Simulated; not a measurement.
**AlN with two functionals, uniaxial stress, 2 GPa tension along z**

Consider AlN in the wurtzite structure (space group P6_3mc, No. 186; a = 3.1298 Å, c = 5.0173 Å). Axes: x lies along a and z along c of the hexagonal cell.

(Cell as relaxed with PBE.)

Levels (PAW, earlier PAW set): PBE (420 eV, scalar-relativistic without spin-orbit coupling); r2SCAN (500 eV, spin-orbit coupling left out).

Each level relaxes its own structure.

```tsv
base	PBE	r2SCAN
volume per atom	10.64 Å³	10.40 Å³
lattice parameter a	3.130 Å	3.107 Å
band gap	4.04 eV	4.87 eV
```

The change: uniaxial stress, 2 GPa tension along z, with the cell and atoms free to relax against it.

```json
[
 {"quantity": "shortest interatomic distance", "PBE": "1.903 Å", "r2SCAN": "1.889 Å"},
 {"quantity": "electron mass (principal values)", "PBE": "0.28, 0.30, 0.30 mₑ (at Γ)", "r2SCAN": "0.29, 0.31, 0.31 mₑ (at Γ)"},
 {"quantity": "secant Young's modulus along z", "PBE": "320 GPa", "r2SCAN": "350 GPa"},
 {"quantity": "shift of the gap caused by the change", "PBE": "0.00 eV", "r2SCAN": "0.00 eV"}
]
```

PBE's shortest interatomic distance lies 0.014 Å above r2SCAN's (0.8 %); PBE's secant Young's modulus along z lies 30 GPa below r2SCAN's; the two agree on the shift of the gap caused by the change. Neither level is exact; r2SCAN is the comparison here, not a measurement.

Load acts through the strain it causes; cell and atoms are relaxed under it. Effective masses come from finite differences of ±0.01 Å⁻¹. Stability under load was not tested beyond the relaxation.
